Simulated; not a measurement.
Take FeCo in the CsCl type structure (space group Pm-3m, No. 221; a = 2.837 Å; ferromagnetic; relaxed with 0.1 eV smearing) as the base.

Computed with an electronic-structure code, r2SCAN, PAW, cutoff 500 eV, scalar-relativistic without spin-orbit coupling.

Before the change:

* **Largest site moment**: 3.08 μB

Now apply this change: an isotropic linear strain of −5.36 %, atoms relaxed at fixed cell.

What happens to the largest site moment?

The largest site moment decreases by 0.23 μB to 2.85 μB.

Estimate the effect on the energy relative to the base.

The energy rises by 0.224 eV/atom.

Other magnetic orders, which the real material may have, were not ruled out. Stability against distortions was not tested.
